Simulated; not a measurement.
C (Fd-3m), PBE, rigid bands: band gap 4.16 eV, N_c = 5.75e19 cm⁻³ and N_v = 4.12e19 cm⁻³ at 300 K, conductivity masses of 0.407 mₑ (electrons) and 0.493 mₑ (holes). Take k_BT = 0.02585 eV.

What built-in voltage has an abrupt junction with N_A = 1e17 and N_D = 1e18 cm⁻³, all dopants ionised?

V_bi = E_g/e − (k_BT/e) ln(N_c N_v/(N_A N_D)) = 4.16 − 0.02585 × 10.07 = 3.90 V. It follows the computed gap one for one.

A film of it is 3 nm thick. Estimate the confinement energies in an infinite well.

ħ²π²/(2m t²) = 0.376 eV·nm²/(m/mₑ × t²) gives 103 meV for electrons and 84.7 meV for holes, so the gap would widen to about 4.35 eV. Finite barriers and nonparabolic bands lower this, and with several valleys or bands the heaviest mass along the normal sets the lowest level, not this average.

What thermal injection velocity √(2k_BT/πm) limits a ballistic channel?

8.43e6 cm/s for electrons and 7.66e6 cm/s for holes, a ratio of √(m_h/m_e) = 1.10, for dilute carriers.

Rigid, parabolic bands with the computed gap; masses take one relaxation time for all states. Spin-orbit coupling is left out. Geometry: cell and atoms relaxed with PBEsol.
